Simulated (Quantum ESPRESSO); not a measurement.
**A worked fit of the energy against the vacuum, with one run withheld: a (001) slab of Be (cut from a parent of space group no. 194; 6 atoms in the cell)**

```
Be
1.0
    2.27855     0.00000     0.00000
   -1.13928     1.97328     0.00000
    0.00000     0.00000    38.90522
Be
6
Cartesian
  1.13928   0.65776  14.99999
  0.00000   1.31552  16.78103
  1.13928   0.65776  18.56211
  0.00000   1.31552  20.34311
  1.13928   0.65776  22.12419
  0.00000   1.31552  23.90523
```

Computed with PBE, PSlibrary ultrasoft (PBE) pseudopotentials (plane waves; Quantum ESPRESSO).

Base settings: ecutwfc = 40 Ry; ecutrho = 240 Ry; occupations = smearing; smearing = fd; degauss = 0.0073499 Ry; mixing_mode = local-TF; potentials = {Be: Be.pbe-n-rrkjus_psl.1.0.0.UPF}; K_POINTS = automatic 8 8 1 0 0 0; conv_thr = 1e-08 Ry; mixing_beta = 0.3.

The last step of the ladder, which sets the zero, is vacuum between outermost atoms (Å) = 30.0.

The starting cell has typed, rounded lattice constants, without a prior relaxation at this level. The slab is cut from that crystal, and its faces are unrelaxed. Its lattice was rescaled by up to half a per cent. Without a gap this mesh is coarse (it stands for a supercell whose shortest in-plane vector is 18 Å).

The differences are negative here: closer images bind.

An empirical form: the interaction of two facing surfaces decays exponentially with the gap, by the tails of the wave functions or, on ionic faces, by the in-plane pattern of charges: ln|ΔF| = a + b·d. One k-point is taken across the vacuum.

| vacuum (Å) | size of F less the last step's (meV/atom) | ln of it |
|---|---|---|
| 4.0 | 7.52 | 2.018 |
| 5.0 | 2.49 | 0.912 |
| 6.0 | 0.81 | -0.211 |
| 7.0 | ? | ? |
| 8.0 | 0.09 | -2.408 |

Problem. Fit the line to the 4 rows given and predict the withheld one.

Solution. Means: x̄ = 5.7500, ȳ = 0.077750. Σ(x − x̄)(y − ȳ) = -9.686 and Σ(x − x̄)² = 8.750, so b = -1.107 and a = ȳ − b·x̄ = 6.4430; the decay length is 0.90 Å. The largest residual of the fitted rows is 0.012. At x = 7.0 the line gives -1.306, that is 0.27 meV/atom. The run gave 0.27 meV/atom, a miss of 0.00 meV/atom (0 %). The table is a window of a longer ladder. The rows were chosen because the form fits them, the withheld one included, so this shows the method and is no test of the form.

Left out of this page: 7 runs of the series outside the window shown, repeating another row's setting, or not comparable.
